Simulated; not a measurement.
Ba: response to strain

The reference is Ba in the bcc (W type) structure (space group Im-3m, No. 229; relaxed with 0.1 eV smearing).

```
CELL_PARAMETERS angstrom
     -2.51206     2.51206     2.51206
      2.51206    -2.51206     2.51206
      2.51206     2.51206    -2.51206
ATOMIC_POSITIONS crystal
  Ba 0.00000 0.00000 0.00000
```

Cartesian axes are those of the cell as printed.

Strains are applied to the cell and any free atomic positions relax; under biaxial strain the out-of-plane vector relaxes too; under stress the whole cell relaxes.

Level of theory: Kohn–Sham DFT with the PBE functional, run with PAW and 420 eV plane waves, without spin-orbit coupling.

Notes on the quantities. energy relative to the base: free energy F.

```csv
case,energy relative to the base,shortest interatomic distance
base,0 meV/atom,4.351 Å
"biaxial strain −1.59 %, plane normal [001], relaxed out of plane",+0.9 meV/atom,4.337 Å
"biaxial strain −4.84 %, plane normal [111], relaxed out of plane",+23 meV/atom,4.171 Å
"biaxial strain −4.36 %, plane normal [111], relaxed out of plane",+19 meV/atom,4.188 Å
isotropic strain +3.11 %,+14 meV/atom,4.486 Å
uniaxial strain ε_yy = +0.44 %,0.0 meV/atom,4.357 Å
tensor shear ε_xy = +1.76 %,+2.5 meV/atom,4.300 Å
"uniaxial stress, 3 GPa compression along x",+88 meV/atom,4.100 Å
tensor shear ε_yz = +0.62 %,+0.3 meV/atom,4.333 Å
tensor shear ε_yz = +0.65 %,+0.3 meV/atom,4.332 Å
```

Beyond what the load breaks, stability against distortions was not tested. Under uniaxial stress, 3 GPa compression along x the cell changed shape so far that it is another structure.
